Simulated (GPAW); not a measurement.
Troubleshooting GPAW: a failed run on Sb2HF13 (P-1, 16 atoms in the cell). The aim is a self-consistent single point with DFT LDA (Perdew-Wang 92), plane waves, GPAW PAW datasets LDA (gpaw-data 1.0.1).

Cell that was meant: a = 5.5244 Å, b = 6.9502 Å, c = 7.7331 Å, α = 115.99°, β = 94.81°, γ = 94.91°.

Part of the input:

```python
                         [0.000000, 0.000000, 0.000000]],
              pbc=True)

calc = GPAW(mode=PW(20),
            xc='LDA',
            kpts=(3, 3, 3),
            occupations={'name': 'methfessel-paxton', 'width': 0.2, 'order': 1},
```

Output (repeated stretches shortened):

```
Input parameters:
  kpts: [3 3 3]
  maxiter: 150
  mode: {ecut: 20.0,
         name: pw}
  nbands: -22
  occupations: {name: methfessel-paxton,
                order: 1,
                width: 0.2}
  symmetry: {symmorphic: False,
             tolerance: 0.0005}

species:
  Sb:
    name: Antimony
    Z: 51.0
    valence: 15
    core: 36
    charge: 0.0
   [... lines left out ...]
Number of valence electrons: 122
Bands to converge: occupied

Density initialized from atomic densities
  71 bands from LCAO basis set
  12 bands from random numbers

Atomic positions and initial magnetic moments

Positions:
   0 Sb     0.730623    0.093416    1.940017    ( 0.0000,  0.0000,  0.0000)
   1 Sb     3.550283    3.374743    4.947048    ( 0.0000,  0.0000,  0.0000)
   2 H      2.464966    3.462379    0.000000    ( 0.0000,  0.0000,  0.0000)
   3 F      1.428520    0.202472    3.703864    ( 0.0000,  0.0000,  0.0000)
   4 F      2.852386    3.265687    3.183201    ( 0.0000,  0.0000,  0.0000)
   5 F      4.602152   -0.690676    2.475073    ( 0.0000,  0.0000,  0.0000)
   6 F     -0.321246    4.158835    4.411992    ( 0.0000,  0.0000,  0.0000)
   7 F      3.341125    3.701691    0.691668    ( 0.0000,  0.0000,  0.0000)
   8 F      0.939781   -0.233532    6.195397    ( 0.0000,  0.0000,  0.0000)
   9 F      0.862246    5.307993    1.599314    ( 0.0000,  0.0000,  0.0000)
  10 F      3.418660   -1.839834    5.287751    ( 0.0000,  0.0000,  0.0000)
  11 F      2.289537    0.896683    1.191393    ( 0.0000,  0.0000,  0.0000)
  12 F      1.991369    2.571476    5.695672    ( 0.0000,  0.0000,  0.0000)
  13 F     -0.080133    1.813582    2.007511    ( 0.0000,  0.0000,  0.0000)
  14 F      4.361039    1.654577    4.879554    ( 0.0000,  0.0000,  0.0000)
  15 F      0.000000    0.000000    0.000000    ( 0.0000,  0.0000,  0.0000)

Unit cell:
           periodic     x           y           z      points  spacing
  1. axis:    yes    5.524410    0.000000    0.000000     6     0.9089
  2. axis:    yes   -0.594477    6.924759    0.000000     8     0.7736
  3. axis:    yes   -0.649027   -3.456600    6.887065     8     0.8609

  Lengths:   5.524410   6.950230   7.733110
  Angles:  115.987198  94.814403  94.906700

Effective grid spacing dv^(1/3) = 0.8820

Traceback (most recent call last):
   [... frames left out ...]
numpy.linalg.LinAlgError: Internal potrf return info = [51] for slices [0].
```

Read the log: what does the program object to, and what is the fix?

The program objects to the overlap matrix of the bands: its Cholesky factorisation (potrf) fails, since the matrix is not positive definite. The cause is the plane-wave cutoff. PW() takes eV, and 20 eV leaves fewer plane waves than the 83 bands, which then can't be linearly independent. To fix it, raise the cutoff to a usual value in eV.

The sound input it was made from differs as follows (other fixes are possible):
```diff
-calc = GPAW(mode=PW(20),
+calc = GPAW(mode=PW(950),
```

With that input, the run converged in 23 iterations: free energy E − TS (from the program's reference atoms) -71.1863 eV; Fermi level (on the code's own zero) -4.14 eV; largest force (vector length) 1.056 eV/Å (DFT LDA (Perdew-Wang 92), plane waves, GPAW PAW datasets LDA (gpaw-data 1.0.1)).

On the sound input: the starting cell comes from a database of computed structures (which also holds hypothetical and non-ambient phases and stackings), without a prior relaxation at this level. The cell is two electrons short of filled valence bands, as if hydrogen atoms were missing from it. The run is spin-paired, and no magnetic state was tried. Spin-orbit coupling is off. Forces in this geometry exceed 1 eV/Å. The run gives no clean gap (levels at the Fermi energy touch, overlap or are partly filled at this smearing), which alone does not show that the compound is a metal. Without a gap this mesh is coarse (it stands for a supercell whose shortest vector is 17 Å).
